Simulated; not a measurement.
(Al,Ga)N: Al14Ga13N27

A 54-atom cell of (Al,Ga)N started in the zinc blende structure, site fractions Al 0.519, Ga 0.481, short-range order -0.14 in the first shell of the mixed sites (0 is random, a negative value favours unlike neighbours), space group P1 at the end.

The mixing enthalpy is taken against the end members in the zinc blende type (which need not be the stable form of AlN and GaN), relaxed in the same cell and mesh.

The numbers are results of PBE (plane waves to 420 eV, PAW), not measurements. Scalar-relativistic, without spin–orbit coupling; PBE gaps are too small against experiment. Its k-point mesh 2×2×2 shifted by 0.5, 0.5, 0.5, Fermi–Dirac width 0.01 eV.

- volume per atom = 11.18 Å³
- Al–N bonds = 1.908 Å on average, from 1.896 to 1.917 (56)
- Ga–N bonds = 1.968 Å on average, from 1.954 to 1.988 (52)
- mixing enthalpy per site of the mixed sublattice = 4 meV
- departure of the mean lattice parameter from Vegard's line = under 0.15 %, inside the noise of the relaxations
- PBE gap over the mesh and listed points off it = 2.69 eV

```yaml
crystal:
  lattice:
    - [-0.00105, 6.70234, 6.71074]
    - [6.71073, -0.00104, 6.71073]
    - [6.71072, 6.70233, -0.00103]
  atoms:
    - { symbol: Ga, position: [0.99892, 0.00194, 0.99829] }
    - { symbol: Ga, position: [0.00102, 0.99980, 0.33437] }
    - { symbol: Al, position: [0.99893, 0.99895, 0.66776] }
    - { symbol: Al, position: [0.99900, 0.33417, 0.99924] }
    - { symbol: Ga, position: [0.00122, 0.33231, 0.33353] }
    - { symbol: Al, position: [0.99900, 0.33437, 0.66760] }
    - { symbol: Al, position: [0.99926, 0.66731, 0.99823] }
    - { symbol: Ga, position: [0.00107, 0.66501, 0.33514] }
    - { symbol: Al, position: [0.99905, 0.66661, 0.66776] }
    - { symbol: Al, position: [0.33423, 0.99994, 0.00087] }
    - { symbol: Al, position: [0.33351, 0.99990, 0.33234] }
    - { symbol: Ga, position: [0.33298, 0.00122, 0.66556] }
    - { symbol: Ga, position: [0.33329, 0.33120, 0.00234] }
    - { symbol: Al, position: [0.33417, 0.33342, 0.33333] }
    - { symbol: Ga, position: [0.33218, 0.33332, 0.66553] }
    - { symbol: Ga, position: [0.33429, 0.66578, 0.00097] }
    - { symbol: Al, position: [0.33365, 0.66627, 0.33341] }
    - { symbol: Ga, position: [0.33107, 0.66896, 0.66565] }
    - { symbol: Al, position: [0.66642, 0.00003, 0.99905] }
    - { symbol: Ga, position: [0.66487, 0.00203, 0.33296] }
    - { symbol: Al, position: [0.66761, 0.99901, 0.66745] }
    - { symbol: Al, position: [0.66753, 0.33358, 0.99976] }
    - { symbol: Al, position: [0.66573, 0.33337, 0.33216] }
    - { symbol: Ga, position: [0.66893, 0.33132, 0.66766] }
    - { symbol: Ga, position: [0.66769, 0.66664, 0.99897] }
    - { symbol: Ga, position: [0.66579, 0.66772, 0.33227] }
    - { symbol: Al, position: [0.66848, 0.66571, 0.66765] }
    - { symbol: N, position: [0.08777, 0.08770, 0.07897] }
    - { symbol: N, position: [0.08805, 0.07867, 0.42171] }
    - { symbol: N, position: [0.07864, 0.08826, 0.74500] }
    - { symbol: N, position: [0.07882, 0.42110, 0.07898] }
    - { symbol: N, position: [0.08818, 0.41180, 0.42148] }
    - { symbol: N, position: [0.07633, 0.41916, 0.75230] }
    - { symbol: N, position: [0.08099, 0.74793, 0.08133] }
    - { symbol: N, position: [0.08804, 0.74534, 0.42156] }
    - { symbol: N, position: [0.07620, 0.75226, 0.75223] }
    - { symbol: N, position: [0.41924, 0.07623, 0.08577] }
    - { symbol: N, position: [0.41173, 0.08807, 0.41191] }
    - { symbol: N, position: [0.42108, 0.07877, 0.75450] }
    - { symbol: N, position: [0.42138, 0.41205, 0.08778] }
    - { symbol: N, position: [0.41888, 0.41908, 0.40964] }
    - { symbol: N, position: [0.41662, 0.41672, 0.75007] }
    - { symbol: N, position: [0.41265, 0.75427, 0.08778] }
    - { symbol: N, position: [0.41217, 0.75449, 0.41210] }
    - { symbol: N, position: [0.42325, 0.74789, 0.74774] }
    - { symbol: N, position: [0.74513, 0.08799, 0.07864] }
    - { symbol: N, position: [0.74579, 0.08761, 0.42107] }
    - { symbol: N, position: [0.75227, 0.07630, 0.75237] }
    - { symbol: N, position: [0.75222, 0.41003, 0.08544] }
    - { symbol: N, position: [0.74790, 0.41440, 0.41439] }
    - { symbol: N, position: [0.75223, 0.41902, 0.75251] }
    - { symbol: N, position: [0.75437, 0.75448, 0.07880] }
    - { symbol: N, position: [0.74785, 0.74823, 0.42290] }
    - { symbol: N, position: [0.75235, 0.75228, 0.74319] }
```
